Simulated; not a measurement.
Start of a relaxation of (Ga,Zn)(As,Se) alloy cell Ga3Zn5As3Se5 (zinc blende start), prepared with a machine-learned potential:

```xyz
32
Lattice="-5.7593 5.7651 5.7636 5.7613 -5.7544 5.7548 5.7587 5.7538 -5.7528" Properties=species:S:1:pos:R:3 pbc="T T T"
Zn     5.7531     2.9244    -2.8018
Zn     5.7175     0.1035     0.1203
Zn     5.7581    -2.8023     2.9363
Zn     2.7741     5.7775    -2.9254
Ga     0.0105     0.0673     0.0482
Ga     2.7881     2.8640    -0.0892
Zn     2.9033     0.0040     2.9721
Zn     5.7391     2.6800     2.7993
Zn     2.6998    -2.9213     5.7724
Ga     0.0104     5.8253    -0.1259
Ga     0.0931     2.8584     2.8570
Zn     2.8689     5.7323     2.8707
Ga     0.0767    -0.1159     5.6422
Zn     2.9507     2.8263     5.7056
Ga    -2.8275     5.8866     3.0129
Zn    -2.8669     2.9137     5.8165
As     1.4883    -1.4717     4.2718
As     7.2248     1.4086     1.4313
As     1.4422     4.3465    -1.4615
Se    -1.4308     1.4996     4.3552
As     1.4967     1.4059     1.4755
Se     4.3115     4.3855     1.4425
As     4.3151     1.4634     4.3161
Se    -4.3283     4.3213     4.3034
Se    -1.4665     4.3295     1.5161
Se     1.4591     7.1965     1.4523
Se     1.4263     4.3100     4.3222
Se     4.3212    -4.3832     4.2999
Se     1.3886     1.4229     7.1969
Se     4.3262     4.3352    -4.3763
As     4.3808     1.4763    -1.4041
Se     4.3250    -1.4956     1.4347
```

All values below come from PBE (plane waves to 420 eV, PAW). Spin–orbit coupling is left out. Its k-point mesh 3×3×3, Fermi–Dirac width 0.01 eV.

Held fixed: nothing of the cell; free forces relaxed under 0.03 eV/Å.

Problem. What does it relax into, and how much energy is released?

Solution. The energy falls by 0.097 eV, and the end has space group P1.

```xyz
32
Lattice="-5.7433 5.7643 5.7597 5.7424 -5.7733 5.7678 5.7565 5.7865 -5.7687" Properties=species:S:1:pos:R:3 pbc="T T T"
Zn     5.7243     2.9394    -2.8207
Zn     5.7102     0.1057     0.1172
Zn     5.7378    -2.8231     2.9565
Zn     2.7939     5.7974    -2.9205
Ga    -0.0082     0.0812     0.0380
Ga     2.7900     2.8578    -0.0957
Zn     2.9080     0.0163     2.9738
Zn     5.7652     2.6988     2.8214
Zn     2.6966    -2.9192     5.7710
Ga     0.0346     5.8387    -0.1363
Ga     0.0860     2.8760     2.8568
Zn     2.8578     5.7358     2.8420
Ga     0.0946    -0.1293     5.6690
Zn     2.9371     2.8442     5.7132
Ga    -2.8394     5.8539     2.9935
Zn    -2.8553     2.9094     5.8144
As     1.4907    -1.4750     4.2464
As     7.2366     1.4301     1.4370
As     1.4631     4.3502    -1.4562
Se    -1.3951     1.4628     4.3376
As     1.4936     1.4254     1.4647
Se     4.3111     4.3214     1.3979
As     4.3080     1.4741     4.3205
Se    -4.3427     4.3355     4.3128
Se    -1.4331     4.3554     1.4762
Se     1.4354     7.2254     1.4320
Se     1.4101     4.3323     4.3341
Se     4.2791    -4.3660     4.3056
Se     1.4020     1.4048     7.2207
Se     4.3258     4.3664    -4.3626
As     4.3451     1.4758    -1.4195
Se     4.3039    -1.4714     1.4650
```
